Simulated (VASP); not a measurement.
## PbS: energy against the displacement of an atom

PbS (rock salt, Fm-3m, 24.968 Å³/atom and stress up to 0.07 GPa in the relaxed cell, cube axes along x, y and z) under a displacement u of the S atom at (2.923, 2.923, 2.923) Å, one of 2 in the cell, and of all its periodic images, along (0, 0, 1). LDA in VASP (plane waves, PAW), 480 eV, 10×10×10 Γ-centred mesh, Gaussian smearing 0.05 eV; the cell and the other atoms are held.

Here q stands for square of the displacement and y for E less E0.

| square of the displacement (Å²) | E less E0 (meV/cell) |
|---|---|
| 0.0000 | 0.0 |
| 0.0004 | 0.0 |
| 0.0016 | 0.3 |
| 0.0049 | 1.2 |
| 0.0324 | ? |

Fit y of the 4 rows that show it with a straight line. Means: q 0.0017250, y 0.38. About the means, the sum of products is 0.0037725 and the sum of squares of q is 1.4827e-5; the slope is their ratio. Least squares gives y = -0.06 + 254·q. Residuals (row less fit): 0.06, -0.04, -0.05, 0.02; standard error 0.06 (degrees of freedom: 2). By symmetry u and −u have the same energy. Twice the slope, 0.51 eV/Å², is only an effective stiffness over these rows on this mesh, not the harmonic force constant: the force already grows faster than u, from 0.0081 eV/Å at 0.02 Å to 0.045 eV/Å at 0.07 Å.

Question: Estimate the missing y (q = 0.0324); what did the run itself give?

Answer: y = -0.06 + 254 × 0.0324 = 8.17 meV/cell. The calculation gives 13.8 meV/cell, 5.63 meV/cell above the prediction (40.8 % of the range of y in the table). The row lies outside the fitted rows, so this is an extrapolation. From the scatter of the fitted rows alone, a prediction at this place has a standard error of 0.50 meV/cell, so the miss is 11.3 times that.

A polynomial of degree 2 through the 6 other runs of the series gives 14.6 there, so most of the miss is curvature that the fit leaves out. This level leaves a gap of only 0.04 eV at L at zero displacement, which opens to 0.21 eV at 0.07 Å. L is a point of the mesh and weighs heavily in the small-u energies, so the slope and part of the curvature can depend on the mesh, which was not varied. Spin-orbit coupling is left out, which can shift these values for the heavy elements here. Rows are the converged runs of the series near zero and its far end, less any whose ions stayed unrelaxed beside relaxed ones; series whose fitted rows scatter by over a few per cent of the range, as at a crossing or softening among them, aren't shown in this form. Most that stay on the fit to the last digits aren't either.
